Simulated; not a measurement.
## Pressure series in BeSe

Take BeSe in the zinc blende structure (space group F-43m, No. 216) as the base.

```xyz
2
Lattice="0.0000 2.5889 2.5889 2.5889 0.0000 2.5889 2.5889 2.5889 0.0000" Properties=species:S:1:pos:R:3 pbc="T T T"
Se     3.8833     3.8833     3.8833
Be     0.0000     0.0000     0.0000
```

Cell and atoms are relaxed at each pressure.

Level of theory: PBE, no spin-orbit coupling.

```tsv
change	electron mass	width of the top valence band	smallest direct gap
base	0.90 mₑ along k, 0.27 mₑ across (at X)	3.20 eV	4.22 eV
pressure −2 GPa	___	___	___
pressure −1 GPa	0.90 mₑ along k, 0.27 mₑ across (at X)	3.14 eV	4.12 eV
pressure 0.3 GPa	0.89 mₑ along k, 0.27 mₑ across (at X)	3.22 eV	4.25 eV
pressure 0.7 GPa	0.89 mₑ along k, 0.27 mₑ across (at X)	3.24 eV	4.29 eV
pressure 3 GPa	0.87 mₑ along k, 0.26 mₑ across (at X)	3.37 eV	4.50 eV
pressure 5 GPa	0.86 mₑ along k, 0.26 mₑ across (at X)	3.48 eV	4.67 eV
pressure 7.5 GPa	0.85 mₑ along k, 0.26 mₑ across (at X)	3.61 eV	4.85 eV
pressure 10 GPa	0.84 mₑ along k, 0.25 mₑ across (at X)	3.73 eV	4.93 eV
```

Question: Complete the table.

Answer: 
- pressure −2 GPa, electron mass: 0.91 mₑ along k, 0.28 mₑ across (at X)
- pressure −2 GPa, width of the top valence band: 3.07 eV
- pressure −2 GPa, smallest direct gap: 4.02 eV

Load acts through the strain it causes; cell and atoms are relaxed under it. Effective masses come from finite differences of ±0.01 Å⁻¹. Along k means along the line from Γ to the band edge. No phonon test of stability was made. No other phases were tried under pressure.
